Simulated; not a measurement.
Consider WSe₂ (space group P6_3/mmc, No. 194; a = 3.2790 Å, c = 12.7862 Å; layered, stacked along the Cartesian z axis). Axes: x lies along a and z along c of the hexagonal cell.

All numbers come from PBE-D3(BJ) (PAW, no spin-orbit coupling).

Strains are applied to the cell and any free atomic positions relax.

One change was made to it. Results:

```tsv
quantity	base	after
band gap	0.87 eV	0.89 eV
hole mass	1.3 mₑ along c, 0.70 mₑ across (at Γ)	1.3 mₑ along z, 0.70 mₑ across (at Γ)
largest internal atomic displacement	–	0.043 Å
energy relative to the base (free energy F)	0 meV/atom	+1.0 meV/atom
```

### Question
What was done to the base?
A. tensor shear ε_xz = +0.67 %
B. tensor shear ε_xz = +1.33 %
C. tensor shear ε_xz = +0.33 %
D. tensor shear ε_xz = +2.00 %

### Answer
B, tensor shear ε_xz = +1.33 %. For comparison, the largest internal atomic displacement in the other runs: tensor shear ε_xz = +2.00 % gives 0.067 Å; tensor shear ε_xz = +0.33 % gives 0.010 Å; tensor shear ε_xz = +0.67 % gives 0.021 Å.

Spin-orbit coupling, missing from the scalar runs, can matter with W. Masses are band curvatures over ±0.01 Å⁻¹ around the edge. Whether these cells are dynamically stable was not tested.
